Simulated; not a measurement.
```
Cu3N
1.0
    3.82686     0.00000     0.00000
    0.00000     3.82686     0.00000
    0.00000     0.00000     3.91871
Cu N
3 1
Cartesian
  1.91343   0.00000   0.00000
  0.00000   1.91343   0.00000
  0.00000   0.00000   1.95935
  0.00000   0.00000   0.00000
```

No spin polarisation.

Level of theory: plane-wave PAW DFT at the PBE level (unnamed code 420 eV), scalar-relativistic without spin-orbit coupling. k-mesh 9×9×9 (Γ-centred); smearing 0.05 eV (Fermi–Dirac).

Question: Predict the electron mass and smallest direct gap.

Answer: The electron mass comes out as 2.3 mₑ along x, 0.16 mₑ across (at R, k = (0, ½, ½)) and the smallest direct gap is 0.76 eV.

The cells carry an imposed strain or load. Masses are band curvatures over ±0.01 Å⁻¹ around the edge. Whether these cells are dynamically stable was not tested. All final runs are without spin polarisation. The cell was made from Cu$_{3}$N (space group Pm-3m, No. 221) by this change: uniaxial strain ε_zz = +2.40 %. The zero or small gap of Cu3N can change with the level of theory.
